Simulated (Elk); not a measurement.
## Short convergence ladders for BP (R3m, 2 atoms in the cell)

```
BP
1.0
    0.00000     2.28135     2.28135
    2.28135     0.00000     2.28135
    2.28135     2.28135     0.00000
B P
1 1
Cartesian
  0.02887   0.02887   0.02887
  1.14068   1.14068   1.14068
```

Base method: PBE, all-electron FP-LAPW, Elk's shipped species files, default APW+lo basis in Elk.

Base settings: xctype = 20; rgkmax = 7; stype = 3; swidth = 0.00183747 Ha; ngridk = 3 3 3; rmtscf = 0.85.

**The setting gmaxvr**

The mesh stays at the base's, so the ladder's end is converged at best in this setting alone.

Only quantities that move along the ladder and can be compared are tabulated; the gap is left out on so coarse a mesh.

| gmaxvr | free energy less the last step's (meV/atom) |
|---|---|
| 8 1/bohr | -12.60 |
| 10 1/bohr | -0.19 |
| 12 1/bohr | -0.16 |
| 14 1/bohr | -0.24 |
| 16 1/bohr | -0.24 |
| 20 1/bohr | -0.11 |
| 24 1/bohr | 0.00 |

Coarsest gmaxvr that holds the free energy within 5 meV/atom of the last step, with all finer ones: 10 1/bohr; the step before is off by 13 meV/atom.

**The setting lmaxo**

The mesh stays at the base's, so the ladder's end is converged at best in this setting alone.

Only quantities that move along the ladder and can be compared are tabulated; the gap is left out on so coarse a mesh.

```tsv
lmaxo	free energy less the last step's (meV/atom)
3	3.35
4	2.72
5	-0.79
7	-0.18
8	0.00
```

Coarsest lmaxo that holds the free energy within 0.5 meV/atom of the last step, with all finer ones: 7; the step before is off by 0.79 meV/atom.

On the base run: the starting cell has typed, rounded lattice constants, without a prior relaxation at this level. Its lattice was rescaled by up to half a per cent. One atom was moved a little off its site on purpose. Values depend on the basis (sphere radii, cutoffs, local orbitals), which need not be converged.
